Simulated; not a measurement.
A set of related cells and their band gap.

Cell A: BN (zinc blende, F-43m), 2 atoms in the cell, k-point mesh 16×16×16 on the run's own vectors.
```
BN
1.0
    0.00000     1.81199     1.81199
    1.81199     0.00000     1.81199
    1.81199     1.81199     0.00000
B N
1 1
Cartesian
  0.00000   0.00000   0.00000
  0.90599   0.90599   0.90599
```

Cell B: BN (rock salt, Fm-3m), 2 atoms in the cell; this is a structure built by hand that this text hasn't matched to a measured one, k-point mesh 16×16×16 on the run's own vectors.
```yaml
crystal:
  lattice:
    - [0.00000, 1.75147, 1.75147]
    - [1.75147, 0.00000, 1.75147]
    - [1.75147, 1.75147, 0.00000]
  atoms:
    - { symbol: B, position: [0.00000, 0.00000, 0.00000] }
    - { symbol: N, position: [0.50000, 0.50000, 0.50000] }
```

Cell C: LiF (zinc blende, F-43m), 2 atoms in the cell; this is a structure built by hand that this text hasn't matched to a measured one, k-point mesh 14×14×14 on the run's own vectors.
```
LiF
1.0
    0.00000     2.18155     2.18155
    2.18155     0.00000     2.18155
    2.18155     2.18155     0.00000
Li F
1 1
Cartesian
  0.00000   0.00000   0.00000
  3.27233   3.27233   3.27233
```

Cell D: LiF (rock salt, Fm-3m), 2 atoms in the cell, k-point mesh 14×14×14 on the run's own vectors.
```yaml
crystal:
  lattice:
    - [0.00000, 2.03342, 2.03342]
    - [2.03342, 0.00000, 2.03342]
    - [2.03342, 2.03342, 0.00000]
  atoms:
    - { symbol: Li, position: [0.00000, 0.00000, 0.00000] }
    - { symbol: F, position: [0.50000, 0.50000, 0.50000] }
```

Computed with an electronic-structure code (plane waves, PAW), its PAW set soft_1, cutoff 420 eV, 500 eV for r2SCAN. The structures are at rest with PBE; other levels are single points on them. Neutral cells; Fermi-Dirac smearing of at most 0.05 eV in the solids, energies taken to zero width. The lattices are those relaxed with PBE, so at other levels the solids can be strained, which adds to the spread. A dispersion term ran beside these levels; it doesn't touch the electrons. Gaps are highest filled to lowest empty Kohn-Sham level on the run's k-point mesh, states of defects and surfaces included; edges off the mesh make the true gap smaller, and under 0.08 eV counts as none.

### Question
Give the band gap (eV) at the level r2SCAN, cell by cell.

### Answer
```
system           r2SCAN
------  ---------------
A       4.98 (indirect)
B       1.31 (indirect)
C         8.38 (direct)
D         9.80 (direct)
```

With r2SCAN the value is lowest for B and highest for D.

### Question
And at the other levels?

### Answer
| system | PBE |
|---|---|
| A | 4.46 (indirect) |
| B | 1.18 (indirect) |
| C | 7.66 (direct) |
| D | 8.84 (direct) |

With PBE the value is lowest for B and highest for D.

The program is an electronic-structure code.
